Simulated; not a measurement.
Start from InSb (space group P3_121, No. 152; a hypothetical phase, not in the database extracts checked).

```yaml
crystal:
  lattice:
    - [4.69931, 0.00000, 0.00000]
    - [-2.34966, 4.06972, 0.00000]
    - [0.00000, 0.00000, 10.24031]
  atoms:
    - { symbol: In, position: [0.00000, 0.49440, 0.16667] }
    - { symbol: In, position: [0.50560, 0.50560, 0.50000] }
    - { symbol: In, position: [0.49440, 0.00000, 0.83333] }
    - { symbol: Sb, position: [0.00000, 0.49665, 0.66667] }
    - { symbol: Sb, position: [0.50335, 0.50335, 0.00000] }
    - { symbol: Sb, position: [0.49665, 0.00000, 0.33333] }
```

Cartesian axes are those of the cell as printed.

The values are results of plane-wave PAW DFT at the PBE level (unnamed code 420 eV), spin-orbit coupling left out, not measurements.

Strains are applied to the cell and any free atomic positions relax; under biaxial strain the out-of-plane vector relaxes too.

One change was made to it. Results:

| quantity | base | after |
|---|---|---|
| pressure (mean of the normal stresses, compression positive) | 0.0 GPa | -0.4 GPa |
| volume per atom | 32.64 Å³ | 33.03 Å³ |
| band gap | zero | zero |

Which change produced these results?
A. isotropic strain +0.54 %
B. uniaxial strain ε_zz = −4.38 %
C. biaxial strain +1.11 %, plane normal [001], relaxed out of plane

C, biaxial strain +1.11 %, plane normal [001], relaxed out of plane. For comparison, the volume per atom in the other runs: uniaxial strain ε_zz = −4.38 % gives 31.21 Å³; isotropic strain +0.54 % gives 33.17 Å³.

Without a gap, meshes like the base's 12×12×5 leave anisotropic stresses uncertain by several tenths of a GPa, and small strain energies with them. Spin-orbit coupling, missing from the scalar runs, can matter with Sb. No phonon test of stability was made. The final runs are not spin-polarised. The zero or small gap of InSb can change with the level of theory.
